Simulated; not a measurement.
A periodic cell of SiC (wurtzite, 2H) whose third vector is tilted, so that it holds one planar fault; atoms relaxed along the normal.

```xyz
48
Lattice="5.3553 0.0000 0.0000 0.0000 5.9420 0.0000 0.0000 0.4100 15.8420" Properties=species:S:1:pos:R:3 pbc="T T T"
Si     0.0000    -4.3287     1.4754
C      1.7851    -3.7908     1.3233
Si     1.7851    -2.1622     0.3480
C      0.0000   -27.6230    15.4896
Si     2.6776     0.8088     0.3480
C      4.4627   -24.6520    15.4896
Si     4.4627    -1.3577     1.4754
C      2.6776    -0.8198     1.3233
Si     0.0000    -8.6619     4.1400
C      1.7851    -8.1239     3.8671
Si     1.7851    -6.4953     2.9083
C      0.0000    -5.9573     2.4841
Si     2.6776    -3.5243     2.9083
C      4.4627    -2.9864     2.4841
Si     4.4627    -5.6909     4.1400
C      2.6776    -5.1529     3.8671
Si     0.0000   -12.9950     6.7698
C      1.7851   -12.4571     6.4629
Si     1.7851   -10.8284     5.4905
C      0.0000   -10.2905     5.1275
Si     2.6776    -7.8574     5.4905
C      4.4627    -7.3195     5.1275
Si     4.4627   -10.0240     6.7698
C      2.6776    -9.4861     6.4629
Si     0.0000   -17.3281     9.3836
C      1.7851   -16.7902     9.0760
Si     1.7851   -15.1616     8.0967
C      0.0000   -14.6236     7.7480
Si     2.6776   -12.1906     8.0967
C      4.4627   -11.6526     7.7480
Si     4.4627   -14.3571     9.3836
C      2.6776   -13.8192     9.0760
Si     0.0000   -21.6613    11.9831
C      1.7851   -21.1233    11.7045
Si     1.7851   -19.4947    10.7162
C      0.0000   -18.9568    10.3547
Si     2.6776   -16.5237    10.7162
C      4.4627   -15.9858    10.3547
Si     4.4627   -18.6903    11.9831
C      2.6776   -18.1523    11.7045
Si     0.0000   -25.9944    14.5441
C      1.7851   -25.4565    14.3172
Si     1.7851   -23.8278    13.3554
C      0.0000   -23.2899    12.9374
Si     2.6776   -20.8569    13.3554
C      4.4627   -20.3189    12.9374
Si     4.4627   -23.0234    14.5441
C      2.6776   -22.4855    14.3172
```

k-points: Γ-centred 5×5×2 mesh; occupations: Fermi-Dirac, 0.050 eV; spin polarisation not allowed. No spin-orbit coupling.

### Question
By how much is the crystal slipped, and what fault energy does the program with PBE give against the unslipped cell?

### Answer
On the pyramidal II {11-22} plane the upper crystal moved by 8/18 of 1/3<11-23>, a shift of (0.00, 2.64) Å; the fault energy is 3740 mJ/m² at the held height of the stack.
